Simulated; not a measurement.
Take Lu in the hcp (Mg type) structure (space group P6_3/mmc, No. 194; a = 3.5062 Å, c = 5.4820 Å; relaxed with 0.1 eV smearing) as the base. Axes: x lies along a and z along c of the hexagonal cell.

The change: biaxial strain +4.65 %, plane normal [001], relaxed out of plane (Cartesian); in-plane vectors clamped, the third vector and the atoms free.

Levels (PAW): PBE (420 eV, spin-orbit coupling left out); r2SCAN (500 eV, no SOC).

The geometry is relaxed with PBE.

```
Item            Result
------------  --------
PBE pressure  -2.8 GPa
```

Q: Predict the pressure from r2SCAN.

A: The pressure shrinks by 0.3 GPa, from -2.8 GPa to -3.1 GPa.

Single points use the geometry relaxed with PBE. Their cutoffs differ, which shifts pressures a little. No phonon test of stability was made.
